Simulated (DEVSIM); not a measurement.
System: TiN/AlN/SiO2/p-Si capacitor, at 300 K.

```
layer (left to right)  material  thickness (nm)  Na (cm⁻³)
---------------------  --------  --------------  ---------
1                           AlN            4.20          -
2                          SiO2            1.00          -
3                            Si            6100     8.9e15
```

Metal gate on the left, work function 4.7 eV. Fixed charge at the semiconductor interface 0 cm⁻² (in units of +e); no interface traps.

The device is made up for the run: typed textbook-type constants, with dimensions and the other settings drawn at random. Values at 300 K.

```
parameter      AlN  SiO2       Si
-------------  ---  ----  -------
gap (eV)       6.1     9    1.124
affinity (eV)  1.9   0.9     4.05
permittivity   8.5   3.9     11.7
Nc (cm⁻³)        -     -  2.86e19
Nv (cm⁻³)        -     -   3.1e19
```

Simulated with DEVSIM: 1D Poisson equation in equilibrium, Boltzmann statistics, complete ionisation; no quantum confinement or tunnelling. Metal contacts follow the ideal Schottky-Mott rule: no Fermi-level pinning, no interface dipoles.

Q: Tabulate band edges, carrier densities and field at 0.2 V on the gate.

A: Energies count from the Fermi level of the right contact; mesh points crowd at the junctions.

```
x (μm)    Ec (eV)  Ev (eV)  n (cm⁻³)  p (cm⁻³)  field (V/cm)
--------  -------  -------  --------  --------  ------------
0.000       2.600   -3.500     < 1e2     < 1e2         46000
0.001199    2.606   -3.494     < 1e2     < 1e2         46000
0.002816    2.613   -3.487     < 1e2     < 1e2         46000
0.004072    2.619   -3.481     < 1e2     < 1e2         46000
0.004938    3.627   -5.373     < 1e2     < 1e2        100000
0.006104    0.482   -0.642    2.3e11     5.2e8         33000
0.009022    0.492   -0.632    1.5e11     7.5e8         33000
0.01981     0.527   -0.597    4.0e10     2.9e9         32000
0.04084     0.590   -0.534     3.5e9    3.3e10         29000
0.08989     0.714   -0.410     2.9e7    4.0e12         22000
0.2112      0.880   -0.244     47000    2.5e15          6300
0.6599      0.913   -0.211     13000    8.9e15           ≈ 0
1.534       0.913   -0.211     13000    8.9e15           ≈ 0
3.442       0.913   -0.211     13000    8.9e15           ≈ 0
5.265       0.913   -0.211     13000    8.9e15           ≈ 0
5.758       0.913   -0.211     13000    8.9e15           ≈ 0
5.957       0.913   -0.211     13000    8.9e15           ≈ 0
6.044       0.913   -0.211     13000    8.9e15           ≈ 0
6.086       0.913   -0.211     13000    8.9e15           ≈ 0
6.098       0.913   -0.211     13000    8.9e15           ≈ 0
6.103       0.913   -0.211     13000    8.9e15           ≈ 0
6.105       0.913   -0.211     13000    8.9e15           ≈ 0
```
